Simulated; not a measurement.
# What Ge on a C site, symmetric start does to HfC

Take a 16-atom supercell of HfC in the rock salt structure (space group Fm-3m, No. 225; a = 4.641 Å) at its relaxed geometry as the base.

One thing is altered: a neutral Ge on a C site, symmetric start, atoms relaxed at fixed cell.

Method: r2SCAN (PAW; 500 eV plane waves; no spin-orbit coupling). Γ-centred 6×6×6 mesh, Fermi–Dirac width 0.05 eV.

```json
{
  "pressure": "16.4 GPa (base 0.0 GPa)",
  "energy_gained_by_relaxation": "1.63 eV",
  "largest_displacement_of_a_host_atom_from_its_site_in_the_perfect_cell": "0.10 Å",
  "mean_distance_from_the_defect_site_to_its_nearest_host_atoms": "2.42 Å (base 2.32 Å)"
}
```

The cell is small, so the values are those of an ordered compound at a high defect concentration; dilute-limit values will differ. The defect started on the symmetric site and kept its symmetry, so it may sit on a saddle. All final runs are without spin polarisation. The defect cell is not spin-polarised.
